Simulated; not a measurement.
Surface energy of the (111) surface of fcc Al in its 1x1 cell, outermost plane spacing 2.33 Å in the ideal cut, worked from total energies, which count from the potentials' own zero.

The numbers are results of PBE (plane waves to 420 eV, PAW), not measurements.

Model: 5-atom slab, 9.3 Å thick at the start (thin: gaps and levels are the slab's own), 15x15x1 mesh, Fermi-Dirac 0.1 eV, dipole correction, all atoms relaxed; symmetry of the start imposed; no spin, no spin-orbit, no U.

```tsv
quantity	value
slab, Al5	-2686.7864 eV
bulk cell, Al, on the slab's in-plane mesh	-537.5024 eV
area of one face	7.074 Å²
```

Task: What surface energy follows, as the mean over the slab's two faces?

Result: the slab holds N = 5 bulk cells, so E(slab) − N·E(bulk) = 0.726 eV. Divided by 2A = 14.15 Å² this is 51.3 meV/Å², and with 1 eV/Å² = 16.02 J/m², γ = 0.82 J/m².
